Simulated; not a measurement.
A calculation on CsCl-type TlI (high-temperature phase) returned lattice constant a 4.229 Å, formation enthalpy -0.636 eV/atom.

Which level of theory produced these numbers?
(A) rVV10
(B) PBE-D4
(C) r²SCAN
(D) r²SCAN-D4

A, rVV10

The others give: r²SCAN 4.245 Å, -0.735 eV/atom; PBE-D4 4.254 Å, -0.671 eV/atom; r²SCAN-D4 4.245 Å, -0.745 eV/atom.

Unless a cell is named, each level is at its own relaxed cell (PBE-D4 38.48, r²SCAN 38.24, r²SCAN-D4 38.25, rVV10 37.81 Å³/atom).

Caveats: a distance lies near a switch of the dispersion term, which can move the cell (PBE-D4, r²SCAN-D4). The program's density-functional and Hartree–Fock values are scalar-relativistic unless marked +SOC, with PAW data made under PBE.
